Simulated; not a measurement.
The cell is made up: elements placed on another compound's structure type, so the phase may be hypothetical.

By PBEsol, the system below comes out a metal.

Without scattering a metal conducts by its projected Fermi surface.

Consider the following.

```yaml
crystal:
  lattice:
    - [2.76394, 0.00004, -0.00001]
    - [1.38193, 2.39366, -0.00001]
    - [1.38197, 0.79791, 6.00431]
  atoms:
    - { symbol: Co, position: [0.50000, 0.50000, 0.50000] }
    - { symbol: Pd, position: [0.00000, 0.00000, 0.00000] }
    - { symbol: N, position: [0.10886, 0.10886, 0.67342] }
    - { symbol: N, position: [0.89114, 0.89114, 0.32658] }
```

Space group of this cell: R-3m. The cell was relaxed by PBE-D3(BJ); by PBEsol its mean pressure is -4.3 GPa.

Signs of the converged moments (0: under 0.4 μB), in the order of the atoms: 0 0 0 0.

The current flows along the normal of the first two printed cell vectors. No spin-orbit coupling; the value is a mean over 0.1 eV about the Fermi level. The run is spin-polarised; it started with a moment on Co, which vanished, so the state is non-magnetic. It was not compared with magnetic orders.

Task: State the ballistic conductance per area according to the program with PBEsol.

Result: 1.1 × 10¹⁵ S/m² for both spins.
